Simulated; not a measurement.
Wall time of one geometry of hexadecane (C16H34) on 94 threads on AMD EPYC 9R45. Gaussian bases, the program's default integral fits (for RI-MP2 def2-universal-jkfit and cc-pVTZ-RIFIT, with a frozen core), an otherwise idle machine; small jobs can leave threads idle. Runs that failed, didn't converge or took under half a second are not listed.

| level/basis | basis functions | asked for | time |
|---|---|---|---|
| PBE/def2-TZVPD | 898 | energy and forces | 2.4 s |
| r2SCAN/def2-TZVPD | 898 | energy and forces | 3.2 s |
| RI-MP2/cc-pVTZ | 956 | energy | 3.5 s |
| PBE0/def2-TZVPD | 898 | energy and forces | 6.0 s |
| wB97M-V/def2-TZVPD | 898 | energy and forces | 9.5 s |
